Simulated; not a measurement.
Input:

```xyz
5
Lattice="3.6498 0.0000 0.0000 0.0000 3.6498 0.0000 0.0000 0.0000 3.6498" Properties=species:S:1:pos:R:3 pbc="T T T"
Pb     0.0000     0.0000     0.0000
Ti     1.8249     1.8249     1.8249
O      0.0000     1.8249     1.8249
O      1.8249     1.8249     0.0000
O      1.8249     0.0000     1.8249
```

Cubic perovskite PbTiO3, compressed to 75 GPa with the cubic symmetry held. No spin polarisation.

Method: PBE/PAW, without spin-orbit coupling. k-mesh 8×8×8 (Γ-centred); smearing 0.05 eV (Fermi–Dirac).

What band gap does the calculation give?

1.06 eV.

What is the computed width of the top valence band?

2.14 eV.

Estimate the gap character.

Direct at X.

Spin-orbit coupling is missing from the scalar runs, and it is large for Pb. No symmetry-breaking start was tried, so stability is untested. The cell may lie outside the range where this phase exists. No spin polarisation for TiPbO3.
